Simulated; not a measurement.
N on the 1x1 (111) surface of fcc Au (the real clean face reconstructs), one in a 2x2 cell, energies for each (29.9 Å²). Energies are against ½ N2(g), without zero-point or thermal terms; each row is named by its start.

The numbers are results of PBE (plane waves to 420 eV, PAW), not measurements.

Set-up: 17 atoms, 7.2 Å thick at the start under the adsorbate (thin: gaps and levels are the slab's own); mesh 6x6x1; 0.1 eV smearing; dipole correction on; 8 atoms held, the rest relaxed; each run with such symmetry as its start has; spin-polarised, no spin-orbit, no U, no dispersion correction.

A negative adsorption energy means that the adsorbate is more stable on the surface than in its reference. Heights count from the host atoms within 0.3 Å of the top one.

```
starting site                           E_ads (eV)  height (Å)  nearest host atom (Å)  bonded to  Δ work function (eV)  lateral drift (Å)  moment (μB)
--------------------------------------  ----------  ----------  ---------------------  ---------  --------------------  -----------------  -----------
top Au                                        4.20        2.11                Au 1.95         Au                  0.98                0.0          1.9
hollow Au-Au-Au over Au at depth 2.4 Å        2.85        1.05                Au 2.04       3 Au                  0.62                0.0          0.0
hollow Au-Au-Au over Au at depth 4.8 Å        2.55        1.07                Au 2.04       3 Au                  0.63                0.0          0.0
bridge Au-Au (span 2.9 Å)                     2.55        1.07                Au 2.04       3 Au                  0.64                0.8          0.0
```
